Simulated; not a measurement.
Cell and atoms of liquid or glassy (it is in mid-quench) In$_{9}$Ga$_{9}$Zn$_{9}$O$_{35}$H$_{2}$: The frame is taken from the quench, at a set temperature of 1667 K (mean kinetic temperature of the ramp that ends there 1871 K), run with the CHGNet potential and a short-range wall. O atoms were pushed apart under 1.9 Å during the dynamics, to hinder bonds among them. The volume is set by the preparation, not predicted. It is a model cell: composition and starting density were chosen by hand, and all elements were melted together. Formal charges leave 4 electrons over. The stretch lasted under a few ps.

```
CELL_PARAMETERS angstrom
      9.25172     0.00000     0.00000
      0.00000     9.25172     0.00000
      0.00000     0.00000     9.25172
ATOMIC_POSITIONS crystal
  In 0.15927 0.53397 0.63730
  In 0.26986 0.16647 0.50442
  In 0.93054 0.20288 0.70275
  In 0.16974 0.99086 0.11616
  In 0.82841 0.92211 0.21356
  In 0.60141 0.11238 0.64371
  In 0.53078 0.25416 0.26359
  In 0.83036 0.17925 0.39857
  In 0.62521 0.67240 0.38482
  Ga 0.79567 0.33607 0.09328
  Ga 0.37903 0.54513 0.31353
  Ga 0.15800 0.28663 0.20797
  Ga 0.32636 0.22479 0.85769
  Ga 0.65212 0.71172 0.06139
  Ga 0.37258 0.84520 0.74139
  Ga 0.91224 0.47905 0.86879
  Ga 0.01659 0.59259 0.21150
  Ga 0.51522 0.50614 0.66364
  Zn 0.51577 0.45696 0.97662
  Zn 0.70767 0.75908 0.78415
  Zn 0.18729 0.87142 0.40072
  Zn 0.65467 0.06817 0.94474
  Zn 0.93485 0.78703 0.54459
  Zn 0.86710 0.43099 0.45090
  Zn 0.47911 0.94977 0.37895
  Zn 0.27923 0.63510 0.95112
  Zn 0.05690 0.80885 0.85325
  O  0.44668 0.08354 0.81114
  O  0.86554 0.28718 0.89587
  O  0.58865 0.26500 0.03255
  O  0.51752 0.69037 0.88541
  O  0.57811 0.67929 0.61993
  O  0.44362 0.91537 0.57892
  O  0.37362 0.76897 0.36895
  O  0.37542 0.42410 0.80618
  O  0.46909 0.17947 0.47367
  O  0.74483 0.99797 0.78258
  O  0.95038 0.42194 0.63958
  O  0.66111 0.90372 0.06498
  O  0.07142 0.25490 0.39533
  O  0.73916 0.27490 0.58886
  O  0.25745 0.84206 0.90441
  O  0.65485 0.03730 0.32970
  O  0.52057 0.59009 0.19540
  O  0.00963 0.80345 0.08601
  O  0.88922 0.70844 0.73202
  O  0.11922 0.57139 0.85146
  O  0.99212 0.03781 0.87459
  O  0.34014 0.35615 0.26509
  O  0.78999 0.67855 0.21343
  O  0.28381 0.05232 0.28221
  O  0.71802 0.37262 0.31535
  O  0.36412 0.49657 0.51845
  O  0.16596 0.21244 0.72022
  O  0.99104 0.42783 0.11441
  O  0.26220 0.18188 0.05040
  O  0.23279 0.58378 0.17089
  O  0.99860 0.60338 0.40515
  O  0.14259 0.80262 0.62784
  O  0.73259 0.51987 0.99963
  O  0.92528 0.16484 0.16652
  O  0.96091 0.92999 0.37484
  H  0.03790 0.11277 0.92559
  H  0.32819 0.74800 0.27482
```

Level of theory: PBE, scalar-relativistic without spin-orbit coupling (plane waves to 420 eV, PAW). Sampling: the zone centre alone; Fermi-Dirac width 0.1 eV; no spin polarisation.

Q: What static pressure (without the ions' kinetic part) does the frame have on this sampling and cutoff?

A: 6.80 GPa

Q: Which atoms bear the largest forces, and how large is the r.m.s. force component?

A: In2 (5.65 eV/Å along [-0.95, 0.16, 0.26]), In4 (5.14 eV/Å along [-0.49, -0.55, -0.68]), Ga11 (4.10 eV/Å along [-0.92, -0.33, 0.21]), O62 (4.02 eV/Å along [0.50, -0.06, 0.87]), In8 (3.79 eV/Å along [0.53, -0.74, -0.41]), O51 (3.52 eV/Å along [0.34, -0.24, 0.91]), Ga17 (3.35 eV/Å along [0.16, 0.92, -0.36]), Zn24 (3.16 eV/Å along [0.32, 0.93, 0.21]). The r.m.s. component is 1.30 eV/Å.
